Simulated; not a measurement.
Consider the following.

```yaml
crystal:
  lattice:
    - [0.06979, 2.89770, 2.84777]
    - [2.91458, 0.02965, 2.88791]
    - [2.92196, 2.94522, 0.02227]
  atoms:
    - { symbol: As, position: [0.75377, 0.74984, 0.74909] }
    - { symbol: Al, position: [0.99623, 0.00016, 0.00091] }
```

No spin polarisation.

Calculations: DFT with PBEsol, PAW potentials and a 420 eV plane-wave cutoff, scalar-relativistic without spin-orbit coupling, earlier PAW set. Γ-centred 10×10×10 mesh, Fermi–Dirac width 0.05 eV.

Q: Predict the band gap and valence-band top at Γ.

A: The band gap is 1.20 eV and the valence-band top at Γ (three highest levels, from the VBM) is 0.00, -0.15, -0.26 eV.

The cells carry an imposed strain or load. No phonon test of stability was made. The cell was made from AlAs in the zinc blende structure (space group F-43m, No. 216) by this change: strain tensor (xx, yy, zz, yz, xz, xy) = (+1.63, +2.45, +0.69, −0.32, +1.10, +1.36) %.
